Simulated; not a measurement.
```
CELL_PARAMETERS angstrom
      3.75491     0.00000     0.00000
      0.00000     5.30921     0.00000
      0.00000     0.00000    27.18614
ATOMIC_POSITIONS crystal
  La 0.00000 0.00000 0.00617
  N  0.00000 0.50000 0.99350
  La 0.50000 0.50000 0.07147
  N  0.50000 0.00000 0.07050
  La 0.00000 0.00000 0.14096
  N  0.00000 0.50000 0.13701
  La 0.50000 0.50000 0.20862
  N  0.50000 0.00000 0.20862
  La 0.00000 0.00000 0.27628
  N  0.00000 0.50000 0.28023
  La 0.50000 0.50000 0.34577
  N  0.50000 0.00000 0.34674
  La 0.00000 0.00000 0.41107
  N  0.00000 0.50000 0.42374
  Sc 0.50000 0.50000 0.47677
  As 0.50000 0.00000 0.49484
  Sc 0.00000 0.00000 0.56410
  As 0.00000 0.50000 0.56009
  Sc 0.50000 0.50000 0.63381
  As 0.50000 0.00000 0.63675
  Sc 0.00000 0.00000 0.70862
  As 0.00000 0.50000 0.70862
  Sc 0.50000 0.50000 0.78343
  As 0.50000 0.00000 0.78049
  Sc 0.00000 0.00000 0.85314
  As 0.00000 0.50000 0.85715
  Sc 0.50000 0.50000 0.94047
  As 0.50000 0.00000 0.92240
```

Level of theory: PBE (plane waves to 420 eV, PAW). Scalar-relativistic, without spin–orbit coupling. Its k-point mesh 10×7×2, Fermi–Dirac width 0.05 eV.

**Question.** This cell holds two materials in layers. Name them, and give its gap.

**Answer.** A (110) superlattice of 7 layers of LaN and 7 of ScAs (both in the rock salt type), in-plane lattice that of LaN; the cell holds La7N7Sc7As7.
* **strain of bulk ScAs held on this lattice, in plane and along the normal**: -3.16 %, then +2.21 %
* **PBE gap of the superlattice by band count**: none or nearly none, so that it is metallic at this level
* **band offsets**: not given, since the middle of a layer isn't like its bulk (the averaged potential bends, or planes rumple or pair)
